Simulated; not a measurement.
For cubic perovskite TlCdF₃, r²SCAN+SOC (PAW) gives:

```
Quantity                          Result
------------------------------  --------
equilibrium lattice constant a   4.407 Å
bulk modulus                    69.9 GPa
band gap at the measured cell    4.10 eV
```

What does PBE0 (plane waves, PAW) give for the same quantities?


- lattice constant a: 4.445 Å (increases by 0.9 %)
- bulk modulus: 62.2 GPa (falls by 11 %)
- band gap at the measured cell: 6.14 eV (increases by 2.04 eV)

Changes are worked out from the printed values.

Unless a cell is named, each level is at its own relaxed cell (r²SCAN+SOC 17.12, PBE0 17.56 Å³/atom).

Levels without +SOC leave out spin–orbit coupling, which shifts energies and cells of such heavy elements.

Levels without +SOC have no spin–orbit coupling; where heavier elements are present it shifts gaps, mostly down, and can invert bands. Density-functional gaps are differences of (generalised) Kohn–Sham levels.

The program's density-functional and Hartree–Fock values are scalar-relativistic unless marked +SOC, with PAW data made under PBE.
